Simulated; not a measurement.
A structure of (CsGeBr3)1/(CsCaBr3)4 cubic perovskite (001) superlattice on CsCaBr3 (CsGeBr3 and CsCaBr3 held in this type, which need not be the stable form; untilted and non-polar, as the cell's symmetry holds it, where a distortion can lie lower) off equilibrium:

```
CELL_PARAMETERS angstrom
      5.77000     0.00000     0.00000
      0.00000     5.77000     0.00000
      0.00000     0.00000    28.56100
ATOMIC_POSITIONS crystal
  Cs 0.00000 0.00000 0.00000
  Br 0.50000 0.50000 0.00000
  Ge 0.50000 0.50000 0.09595
  Br 0.50000 0.00000 0.09595
  Br 0.00000 0.50000 0.09595
  Cs 0.00000 0.00000 0.19191
  Br 0.50000 0.50000 0.19191
  Ca 0.50000 0.50000 0.29292
  Br 0.50000 0.00000 0.29292
  Br 0.00000 0.50000 0.29292
  Cs 0.00000 0.00000 0.39393
  Br 0.50000 0.50000 0.39393
  Ca 0.50000 0.50000 0.49494
  Br 0.50000 0.00000 0.49494
  Br 0.00000 0.50000 0.49494
  Cs 0.00000 0.00000 0.59595
  Br 0.50000 0.50000 0.59595
  Ca 0.50000 0.50000 0.69696
  Br 0.50000 0.00000 0.69696
  Br 0.00000 0.50000 0.69696
  Cs 0.00000 0.00000 0.79798
  Br 0.50000 0.50000 0.79798
  Ca 0.50000 0.50000 0.89899
  Br 0.50000 0.00000 0.89899
  Br 0.00000 0.50000 0.89899
```

Calculation: PBE (plane waves to 420 eV, PAW). No spin–orbit coupling. Its k-point mesh 4×4×1, Fermi–Dirac width 0.01 eV.

Q: What forces act on the atoms (eV/Å, in the order given), and what is the pressure?

A: 
```csv
atom,Fx,Fy,Fz
Cs1,0.000,0.000,0.011
Br2,0.000,0.000,-0.112
Ge3,0.000,0.000,0.000
Br4,0.000,0.000,0.000
Br5,0.000,0.000,0.000
Cs6,0.000,0.000,-0.011
Br7,0.000,0.000,0.112
Ca8,0.000,0.000,0.056
Br9,0.000,0.000,0.000
Br10,0.000,0.000,0.000
Cs11,0.000,0.000,-0.001
Br12,0.000,0.000,-0.003
Ca13,0.000,0.000,0.000
Br14,0.000,0.000,0.000
Br15,0.000,0.000,0.000
Cs16,0.000,0.000,0.000
Br17,0.000,0.000,0.000
Ca18,0.000,0.000,0.000
Br19,0.000,0.000,0.000
Br20,0.000,0.000,0.000
Cs21,0.000,0.000,0.001
Br22,0.000,0.000,0.003
Ca23,0.000,0.000,-0.056
Br24,0.000,0.000,0.000
Br25,0.000,0.000,0.000
```

Pressure: -0.09 GPa.
